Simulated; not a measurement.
**Response to strain in HgTe**

Consider HgTe in the zinc blende structure (space group F-43m, No. 216; a = 6.435 Å). Axes: x, y, z lie along the cube axes.

Strains are applied to the cell and any free atomic positions relax; under biaxial strain the out-of-plane vector relaxes too.

Level of theory: DFT with LDA, PAW potentials and a 420 eV plane-wave cutoff, without spin-orbit coupling.

Candidates:
(a) biaxial strain −1.00 %, plane normal [001], relaxed out of plane
(b) biaxial strain −3.00 %, plane normal [001], relaxed out of plane
(c) biaxial strain −1.50 %, plane normal [001], relaxed out of plane

Notes on the quantities. energy relative to the base: free energy F.

Q: Order them by energy relative to the base, lowest first.

A: (a) biaxial strain −1.00 %, plane normal [001], relaxed out of plane (+0.9 meV/atom), (c) biaxial strain −1.50 %, plane normal [001], relaxed out of plane (+2.0 meV/atom), (b) biaxial strain −3.00 %, plane normal [001], relaxed out of plane (+8.1 meV/atom)

A case with no gap was solved on a k-mesh chosen for an insulator, which is coarse for it. Whether these cells are dynamically stable was not tested. The final runs are not spin-polarised.
